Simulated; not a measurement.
A run: ZnInGaO4 with a change (biaxial strain +0.38 %, plane normal [001], relaxed out of plane); PBE (PAW; 420 eV plane waves; scalar-relativistic without spin-orbit coupling), earlier PAW set.

Input:

Input:
```yaml
crystal:
  lattice:
    - [3.3687359466, 0, 0]
    - [1.6843679733, 2.9174109084, 0]
    - [1.6843679733, -0.9724703028, 8.6881340562]
  atoms:
    - { symbol: In, position: [0.0061676768, 0.9969161616, 0.9907484848] }
    - { symbol: Ga, position: [0.574094162, 0.212952919, 0.638858757] }
    - { symbol: Zn, position: [0.437611326, 0.781194337, 0.343583011] }
    - { symbol: O, position: [0.7270397276, 0.1364801362, 0.4094404086] }
    - { symbol: O, position: [0.2420660428, 0.8789669786, 0.6369009358] }
    - { symbol: O, position: [0.4224512878, 0.2887743561, 0.8663230683] }
    - { symbol: O, position: [0.590569777, 0.7047151115, 0.1141453345] }
basis: { ecutwfc: 420, ecutrho_ratio: 4, xc_grid: 2, fft_grid_basis: typed }
kpoints: { mp_grid: { grid: [11, 11, 11] } }
hamiltonian:
  xc: pbe
  dispersion: none
  pseudopotentials: { paw: { folder: ./paw }, kind: paw }
scf: { occupations: { method: fermi_dirac, width: 0.05 } }
relax: { f_tol: 0.005, max_steps: 50, cell: { stress_tol: 0.01, fix: [a, b, gamma] } }
output: { forces: true, stress: true }
checkpoint: { write: state.ck, write_every: 1000 }
```

Output (explanatory and most iteration lines left out):

```
Relaxation: its limit of steps is 50 (relax.max_steps)
Pseudopotential: In, paw, valence charge 13
Pseudopotential: Ga, paw, valence charge 13
Pseudopotential: Zn, paw, valence charge 12
Pseudopotential: O, paw, valence charge 6
Crystal: 7 atoms, lattice volume = 85.387 Å³
Basis set: ecut = 420 eV, 1667 PW (Γ), exchange–correlation on 48×48×120 points (8 copies of the dense FFT grid, shifted against one another)
Bands: 38, of which v1, the nominal top of the filled ones, is band 31 counted from 1 (30 counted from 0)
Symmetry: 6 space group operations
Space group: R3m (ITA 160), of the structure as read, at distance tolerance 4.4e-5 Å
k-points: 146 of 1331 (time reversal used)
Functional: x = pbe(κ = 0.804, μ = 0.2195149727645171), c = pbe(β = 0.06672455060314922)
SCF iter   1: F=—  HF=-14972.647417 eV  |F-HF|=—  |Δ(HF+E_count)|=         —  Δρ=9.62e-2  dr2=4.77e0  ethr=3.10e-3  ⟨swp⟩=6.0  Hψ=22314  notcnv=0  defer=3
SCF iter   2: F=—  HF=-14971.510998 eV  |F-HF|=—  |Δ(HF+E_count)|=    1.14e0  Δρ=3.83e-2  dr2=1.03e0  ethr=3.10e-3  ⟨swp⟩=2.1  Hψ=11434  notcnv=0  defer=262
SCF 1 converged in 10 iterations: F = -14971.174751 eV  dr2 = 3.20e-8
relax step   1: F+E_penalty+E_count = -14971.17475077 eV  Δ(F+E_penalty+E_count) = +0.000e0 eV  max|allowed force component| = 6.992e-2 eV/Å  Δτ_max = 0.0000 Å  P = -0.883 GPa  Ω = 85.387 Å³  fix = [a, b, gamma]  reactions: a -1.214, b -1.214 GPa  (10 SCF iters, dr2 threshold 1.00e-7 eV, accepted)
[... steps on the carried basis left out ...]
relax step   7: F+E_penalty+E_count = -14971.17560244 eV  Δ(F+E_penalty+E_count) = +8.458e-6 eV  max|allowed force component| = 3.788e-4 eV/Å  Δτ_max = 0.0002 Å  P = -0.612 GPa  Ω = 85.243 Å³  energy of the carried Pulay correction = +3.649e-4 eV  fix = [a, b, gamma]  reactions: a -0.917, b -0.917 GPa  (5 SCF iters, dr2 threshold 6.60e-10 eV, accepted)
Crystal: 7 atoms, lattice volume = 85.243 Å³
SCF iter   1: F=—  HF=-14971.175269 eV  |F-HF|=—  |Δ(HF+E_count)|=         —  Δρ=1.45e-5  dr2=2.91e-8  ethr=3.05e-7  ⟨swp⟩=3.0  Hψ=38313  notcnv=0
SCF iter   2: F=—  HF=-14971.175211 eV  |F-HF|=—  |Δ(HF+E_count)|=   5.84e-5  Δρ=1.02e-5  dr2=2.61e-8  ethr=4.70e-11  ⟨swp⟩=3.0  Hψ=13018  notcnv=0
SCF 8 converged in 7 iterations: F = -14971.175211 eV  dr2 = 1.43e-12
SCF converged after 7 iterations
Free energy (F): -14971.175211 eV
Internal energy: -14971.175210 eV  (E = F + TS)
E sigma→0 (E₀):  -14971.175211 eV
Entropy (-TS):   -0.000000 eV (-0.000 meV/atom)
Fermi energy:    8.427647 eV
--- Forces (eV/Å), atoms counted from 1 ---
  atom   1  In    -0.00000000     0.00000000     0.00037122
  atom   2  Ga    -0.00000000     0.00000000    -0.00025961
  atom   3  Zn    -0.00000000    -0.00000000    -0.00028592
  atom   4  O     -0.00000000    -0.00000000    -0.00013914
  atom   5  O      0.00000000    -0.00000000     0.00020176
  atom   6  O      0.00000000     0.00000000    -0.00004709
  atom   7  O     -0.00000000     0.00000000     0.00016000
--- Stress (GPa, compression-positive) ---
       -0.924134       0.000000       0.000000
        0.000000      -0.924134      -0.000000
        0.000000      -0.000000      -0.007037
  P = ⅓ Tr σ = -0.6184 GPa (-6.184 kbar)
--- Relaxed structure (7 steps of the walk, 7 accepted, 1 SCFs on fresh bases) ---
  cell:  # Å, volume = 85.2427 Å³
    - [3.3687359466014906, 6.831601406338002e-52, -2.5784070871967843e-34]
    - [1.6843679733007453, 2.917410908398709, 8.00632973629498e-18]
    - [1.6843679733007453, -0.9724703027995697, 8.67346747612474]
  atoms:
    - { symbol: In, position: [0.006104759447716157, 0.9969476202761418, 0.9908428608284259] }
    - { symbol: Ga, position: [0.5741208742852666, 0.21293956285736665, 0.6388186885721] }
    - { symbol: Zn, position: [0.4371763005253476, 0.781411849737326, 0.3442355492119787] }
    - { symbol: O, position: [0.7273034301115546, 0.1363482849442228, 0.40904485483266845] }
    - { symbol: O, position: [0.24226461620123269, 0.8788676918993835, 0.6366030756981511] }
    - { symbol: O, position: [0.422278323924387, 0.28886083803780643, 0.8665825141134195] }
    - { symbol: O, position: [0.5907516955044958, 0.704624152247752, 0.11387245674325648] }
```

Whether these cells are dynamically stable was not tested. The cell was made from ZnInGaO₄ (space group R3m, No. 160; an ordered model with Ga and Zn in separate layers, whereas the real crystal mixes them on one site) by this change: biaxial strain +0.38 %, plane normal [001], relaxed out of plane.
